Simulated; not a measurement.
Take Ge in the diamond structure (space group Fd-3m, No. 227; a = 5.762 Å) as the base. Axes: x, y, z lie along the cube axes.

Structures relaxed with PBE/PAW, scalar-relativistic without spin-orbit coupling.

Base:

Simulated powder pattern, Cu Kα1, λ = 1.54056 Å (kinematic, ideal powder, no thermal factors, no anomalous dispersion; the 8 strongest lines at most, above 2 %, up to 2θ = 90°):

```
2θ (°)  I/Imax (%)    hkl
------  ----------  -----
26.78          100  (111)
44.44           75  (220)
52.64           46  (311)
64.66           12  (400)
71.29           18  (331)
81.83           24  (422)
88.00           14  (333)
```

Modification: tensile biaxial strain of 1.67 % in the plane normal to [111], as in epitaxy on a mismatched substrate; the out-of-plane cell vector and the atoms relax.

**Question.** How do the reflections move or split?

**Answer.** 
Simulated powder pattern, Cu Kα1, λ = 1.54056 Å (kinematic, ideal powder, no thermal factors, no anomalous dispersion; the 8 strongest lines at most, above 2 %, up to 2θ = 90°):

```
2θ (°)  d (Å)  I/Imax (%)       hkl
------  -----  ----------  --------
26.40   3.373         100  (1 1 -1)
26.94   3.306          33     (111)
43.67   2.071          52  (2 0 -2)
44.37   2.040          49     (220)
51.75   1.765          15  (1 1 -3)
52.06   1.755          32  (3 1 -1)
64.01   1.453          16     (400)
80.71   1.190          16  (4 2 -2)
```

The indices refer to the base's conventional cell; one index is shown for lines that coincide. The space group is now R-3m (No. 166).

Whether these cells are dynamically stable was not tested.
